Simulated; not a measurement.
## Report: zincblende BN (F-43m), biaxial stress in the (111) plane

Cell and atoms are relaxed with PBEsol to each stress (compression positive); bands and masses by PBE, rigid bands (plane waves, PAW, scalar-relativistic). Strains are changes of length against the unloaded cell.

Space group F-43m (No. 216); a = b = c = 3.6057 Å, α = β = γ = 90.00°

```
atom  site  symmetry       x       y       z
----  ----  --------  ------  ------  ------
B       4a      -43m  0.0000  0.0000  0.0000
N       4d      -43m  0.7500  0.7500  0.7500
```
(The calculation used a cell of 2 atoms; values per cell refer to that cell.)

```
stress (GPa)  strain [111] (%)  strain [1−10] (%)  gap (eV)  mean mₑ*
------------  ----------------  -----------------  --------  --------
-18.00                   -0.30               1.85     4.370      0.40
-9.00                    -0.15               0.88     4.427      0.39
0                            0                  0     4.481      0.39
9.00                      0.13              -0.82     4.472      0.39
18.00                     0.26              -1.58     4.458      0.39
```

[111] is the normal of the loaded plane; [11−2] strains as [1−10]. Masses are conductivity masses at 300 K in electron masses, harmonic means over x, y and z.

### Question
From the two loads next to zero, find the biaxial modulus and the ratio of out-of-plane to in-plane strain.

### Answer
Between -9.00 and 9.00 GPa the strain along [1−10] changes by -1.70 % and that along [111] by 0.28 %. The modulus is 18.00/0.0170 = 1060 GPa and the ratio of the strains -0.16 (PBEsol, atoms relaxed).

### Question
Is the response still linear at the largest tension?

### Answer
The modulus predicts 1.70 % at -18.00 GPa; the table has 1.85 %, so the crystal is softer there.

### Question
How fast does the gap move on either side of zero load?

### Answer
Under tension, (4.427 − 4.481) eV over -9.00 GPa = 6 meV/GPa, or about -6.1 eV per unit strain; under compression, (4.458 − 4.481) eV over 18.00 GPa = -1 meV/GPa, or about 1.5 eV per unit strain. The two slopes part by 7 meV/GPa; gaps are resolved to about 0.01 eV, which allows 2 meV/GPa, so they differ, even in sign: the gap has a turning point near zero load.

Masses are those of dilute carriers in rigid bands with one relaxation time, without polarons. Third decimals of gaps are kept for the arithmetic. Spin-orbit coupling is left out. Every relaxation keeps the zincblende phase (space group R3m under this load), so a transition, a distortion that breaks the symmetry or fracture can't show.
